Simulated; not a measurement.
## O on the 1x1 (110) surface of bcc Mo, one in a 3x3 cell, started at the site 'bridge Mo-Mo (span 2.7 Å)'

Method: PBE (plane waves to 420 eV, PAW).

Set-up: 37 atoms, 6.5 Å thick at the start under the adsorbate (thin: gaps and levels are the slab's own); mesh 4x4x1; 0.1 eV smearing; dipole correction on; 18 atoms held, the rest relaxed; held to the start's symmetry, so lower structures may exist; no spin, no spin-orbit, no U, no dispersion correction. At the end it is bonded to 2 Mo. In PBE this state lies 0.55 eV over the lowest of the starts that converged ('hollow Mo-Mo-Mo').

```
Property                                                                                                                   Value
--------------------------------------------------------------------------------------  ----------------------------------------
adsorption energy against ½ O2(g)                                                                                       -3.49 eV
work function of the top face                                                                                            4.75 eV
change of the work function                                                                                              0.16 eV
change of the step from the bottom to the top vacuum level, against the clean slab                                       0.18 eV
energy released by relaxation                                                                                            1.18 eV
height of the binding atom over the mean of the host atoms within 0.3 Å of the top one                                   1.431 Å
nearest host atoms of the binding atom                                                  Mo at 1.95 Å, Mo at 1.95 Å, Mo at 3.03 Å
largest move of a host atom                                                                                               0.11 Å
```

A negative adsorption energy means that the adsorbate is more stable on the surface than in its reference.
